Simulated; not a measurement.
The reference is NaCl in the rock salt structure (space group Fm-3m, No. 225).

```yaml
crystal:
  lattice:
    - [0.00000, 2.84776, 2.84776]
    - [2.84776, 0.00000, 2.84776]
    - [2.84776, 2.84776, 0.00000]
  atoms:
    - { symbol: Cl, position: [0.00000, 0.00000, 0.00000] }
    - { symbol: Na, position: [0.50000, 0.50000, 0.50000] }
```

Cartesian axes are those of the cell as printed.

All numbers come from PBE, spin-orbit coupling left out.

Perturbation: an isotropic linear strain of +1.82 %; the atoms relax in the strained cell.

**Question.** Predict the stress tensor and what it implies for the stiffness.

**Answer.** Stress of the strained cell less that of the base (GPa, compression positive):
```
  -1.13    0.00    0.00
   0.00   -1.13    0.00
   0.00    0.00   -1.13
```

Then B = −ΔP/(ΔV/V₀) with ΔV/V₀ = 0.0556 gives secant stiffness values (nonlinear terms included at this strain): B ≈ 20 GPa.

As a check, the harmonic strain energy −½ V₀ Δσ:ε is 4.4 meV/atom; the computed energy rise is 4.7 meV/atom.

Whether these cells are dynamically stable was not tested.
